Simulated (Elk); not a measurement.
A self-consistent single point of Tl (P6_3/mmc, 2 atoms in the cell) with Elk.

Computed with Elk with PBE, all-electron FP-LAPW, Elk's shipped species files, APW+lo basis with extra local orbitals.

The change in words: lattice scaled by 0.98. Reference geometry:
```
CELL_PARAMETERS angstrom
      3.56519     0.00000     0.00000
     -1.78259     3.08754     0.00000
      0.00000     0.00000     5.75610
ATOMIC_POSITIONS crystal
  Tl 0.33333 0.66667 0.25000
  Tl 0.66667 0.33333 0.75000
```

Reference input (self-consistent single point, DFT, PBE, all-electron FP-LAPW, Elk's shipped species files, APW+lo basis with extra local orbitals): xctype = 20; rgkmax = 8; stype = 3; swidth = 0.00183747 Ha; ngridk = 9 9 5; gmaxvr = 14 1/bohr; nxlo = 2; lorbcnd = true; lmaxi = 2. This run's input differs from it in these lines:

```diff
@@ -28,5 +28,5 @@
 avec
-    6.7372284912    0.0000000955    0.0000000000
-   -3.3686143283    5.8346109767    0.0000000000
-    0.0000000000    0.0000000000   10.8774582151
+    6.6024835419    0.0000000764    0.0000000000
+   -3.3012418371    5.7179184371    0.0000000000
+    0.0000000000    0.0000000000   10.6599091642
```

Output (repeated stretches shortened):

```
│ Self-consistent loop started │
│ Loop number : 1 │
 total energy                :     -40583.1069070
│ Loop number : 2 │
 total energy                :     -40583.2629016
RMS change in Kohn-Sham potential (target) :   0.1749401846     (  0.1000000000E-05)
Absolute change in total energy (target)   :   0.1559946293     (  0.1000000000E-03)
│ Loop number : 3 │
 total energy                :     -40583.1169208
RMS change in Kohn-Sham potential (target) :   0.1641563086     (  0.1000000000E-05)
Absolute change in total energy (target)   :   0.1069821438     (  0.1000000000E-03)
│ Loop number : 4 │
   [... lines left out ...]
Absolute change in total energy (target)   :   0.5850425878E-03 (  0.1000000000E-03)
│ Loop number : 14 │
 total energy                :     -40577.4126559
RMS change in Kohn-Sham potential (target) :   0.1600222468E-07 (  0.1000000000E-05)
Absolute change in total energy (target)   :   0.1573201735E-03 (  0.1000000000E-03)
│ Loop number : 15 │
 total energy                :     -40577.4126572
RMS change in Kohn-Sham potential (target) :   0.1285139584E-07 (  0.1000000000E-05)
Absolute change in total energy (target)   :   0.3802301944E-04 (  0.1000000000E-03)
Convergence targets achieved

│ Loop number : 16 │

Energies :
 Fermi                       :     0.194580191315
 total energy                :     -40577.4126580

Density of states at Fermi energy :    53.97884995
 (states/Hartree/unit cell)

Estimated indirect band gap :   0.2213111836E-02
 from k-point     32 to k-point     28
Estimated direct band gap   :   0.3834222095E-01
 at k-point     36

Charges :
 core                        :    124.0000000
 valence                     :    38.00000000
 interstitial                :    2.880659075
 muffin-tins (core leakage)
  species :    1 (Tl)
   atom    1                 :    79.55967046     (  0.3733914036E-04)
   atom    2                 :    79.55967046     (  0.3733914036E-04)
 total in muffin-tins        :    159.1193409
 total calculated charge     :    161.9981202
 total charge                :    162.0000000
 error                       :   0.1879793765E-02

│ Self-consistent loop stopped │
```

The run converged in 16 iterations. The count includes the last loop, which Elk runs after its targets are met. Against the reference run the free energy rises by 8.7 meV/atom.

The starting cell comes from a database of computed structures (which also holds hypothetical and non-ambient phases and stackings), without a prior relaxation at this level. Its lattice was rescaled by a random factor within 2.5 % of one. For this run, on top of that: lattice scaled by 0.98. Spin-orbit coupling is off. Values depend on the basis (sphere radii, cutoffs, local orbitals), which need not be converged. The log's line on a gap gives a spacing of levels on this mesh, which the program prints for metals too.
